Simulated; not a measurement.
A periodic cell of NbC (rock salt) whose third vector is tilted, so that it holds one planar fault; atoms relaxed along the normal.

```
CELL_PARAMETERS angstrom
      3.17177     0.00000     0.00000
     -1.58589     2.74683     0.00000
      2.11451     0.00000    15.53844
ATOMIC_POSITIONS crystal
  Nb 0.37072 0.00000 0.94392
  C  0.85715 0.00000 0.21428
  Nb 0.24425 0.66667 0.13363
  C  0.08168 0.66667 0.37747
  Nb 0.47043 0.33333 0.29435
  C  0.63015 0.33333 0.05477
  Nb 0.69365 0.00000 0.45953
  C  0.53072 0.00000 0.70392
  Nb 0.91923 0.66667 0.62115
  C  0.75380 0.66667 0.86929
  Nb 0.14220 0.33333 0.78671
  C  0.30602 0.33333 0.54097
```

k-points: Γ-centred 15×15×3 mesh; occupations: Fermi-Dirac, 0.10 eV; spin polarisation not allowed. Spin-orbit coupling is left out.

Problem. By how much is the crystal slipped, and what fault energy does PBE give against the unslipped cell?

Solution. On the {111} plane the upper crystal moved by 8/12 of 1/2<110>, a shift of (2.11, 0.00) Å; the fault energy is 2380 mJ/m² at the held height of the stack.
